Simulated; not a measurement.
Adsorption energy and surface dipole of O on the 1x1 (111) surface of fcc Al, one in a 1x1 cell, started at the site 'bridge Al-Al (span 2.9 Å)', worked from the runs' numbers; total energies count from the potentials' own zero.

Method: PBE (plane waves to 420 eV, PAW).

Model: slab of 4 Al atoms (four layers) plus the O, 7.0 Å thick at the start under the adsorbate (thin: gaps and levels are the slab's own), 12x12x1 mesh, Fermi-Dirac 0.1 eV, dipole correction, 2 atoms held, the rest relaxed; start symmetry kept, larger cells not searched; spin-polarised, no spin-orbit, no U, no dispersion correction. The starting moment vanished. At the end it is bonded to 3 Al. In PBE it is, or lies within 0.03 eV of, the lowest of the starts that converged.

```tsv
quantity	value
slab with the adsorbate	-2718.889 eV
clean slab, same cell and mesh	-2149.255 eV
reference, ½ O2(g)	-564.968 eV
area of the cell	7.07 Å²
change of the step from the bottom to the top vacuum level	0.852 eV
```

Question: What is the adsorption energy against this reference?

Answer: E(slab + adsorbate) − E(slab) − E(reference) = -4.67 eV, so in this state the adsorbate is more stable than in the reference, at a coverage of 14.14 a nm².

Question: What dipole does adsorption add to the slab along the outward normal (Helmholtz relation, ε₀ = 0.005526 e/(V·Å))?

Answer: p = −ε₀·A·ΔV = -0.033 e·Å = -0.16 D; its negative end points to the vacuum, which raises the vacuum level.
